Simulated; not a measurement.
Consider Ca₂FeH₆ (space group Fm-3m, No. 225; a = 6.9292 Å; non-magnetic; a cell from a computed database, its experimental status unchecked). Axes: x, y, z lie along the cube axes.

Level of theory: PBEsol, PAW, 420 eV (no spin-orbit coupling).

A first run, uniaxial strain ε_xx = −0.45 %, gives secant values C11 ≈ 140 GPa and C12 ≈ 22 GPa from its stress. A second run applies isotropic strain +0.66 %.

Task: What does linear elasticity predict for the bulk modulus −ΔP/(ΔV/V₀) in the second run, and what does the run give?

Result: Linear elasticity: (C11 + 2 C12)/3 = 61 GPa. The run gives 61 GPa; any difference comes from nonlinear terms at these strains and numerical noise.

Whether these cells are dynamically stable was not tested. Seeded moments were not kept for the base. The final runs are not spin-polarised.
